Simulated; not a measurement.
**A computed series for SrO: response to strain**

Consider SrO in the rock salt structure (space group Fm-3m, No. 225).

```
SrO
1.0
    0.00000     2.59746     2.59746
    2.59746     0.00000     2.59746
    2.59746     2.59746     0.00000
Sr O
1 1
Direct
  0.00000   0.00000   0.00000
  0.50000   0.50000   0.50000
```

Cartesian axes are those of the cell as printed.

Strains are applied to the cell and any free atomic positions relax; under biaxial strain the out-of-plane vector relaxes too.

All numbers come from Kohn–Sham DFT with the PBE functional, run with PAW and 420 eV plane waves, no spin-orbit coupling.

| biaxial strain, plane normal [001], relaxed out of plane (%) | band gap (eV) |
|---|---|
| -3 | 3.21 |
| -2.5 | 3.23 |
| -2 | 3.25 |
| -1.5 | 3.27 |
| -1 | ? |
| 0 | 3.33 |

**Question.** Fit E_g = E₀ + Dε (ε in %) to the rows shown and predict the withheld row.

**Answer.** Least squares on the printed values gives E₀ = 3.33 eV, D = 40.0 meV per % of strain (largest residual 0.00 eV); this predicts 3.29 eV, and the run gives 3.29 eV, in agreement.

Semilocal Kohn–Sham gaps tend to fall short of experiment. Whether these cells are dynamically stable was not tested.
